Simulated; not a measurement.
The reference is Cd in the hcp (Mg type) structure (space group P6_3/mmc, No. 194; relaxed with 0.1 eV smearing).

```yaml
crystal:
  lattice:
    - [3.02943, 0.00000, 0.00000]
    - [-1.51472, 2.62357, 0.00000]
    - [0.00000, 0.00000, 5.75892]
  atoms:
    - { symbol: Cd, position: [0.66667, 0.33333, 0.75000] }
    - { symbol: Cd, position: [0.33333, 0.66667, 0.25000] }
```

Cartesian axes are those of the cell as printed.

Method: plane-wave PAW DFT at the PBE level (unnamed code 420 eV), no SOC.

One thing is altered: the cell is scaled by 0.9850 in all directions, atoms relaxed at fixed cell.

### Question
Predict the stress tensor and what it implies for the stiffness.

### Answer
Stress of the strained cell less that of the base (GPa, compression positive):
```
    2.6     0.0     0.0
    0.0     2.6     0.0
    0.0     0.0     1.7
```

Then B = −ΔP/(ΔV/V₀) with ΔV/V₀ = -0.0443 gives secant stiffness values (nonlinear terms included at this strain): B (at held cell shape, above the free-shape value) ≈ 52 GPa.

As a check, the harmonic strain energy −½ V₀ Δσ:ε is 7.4 meV/atom; the computed energy rise is 6.9 meV/atom.

Stability against distortions was not tested.
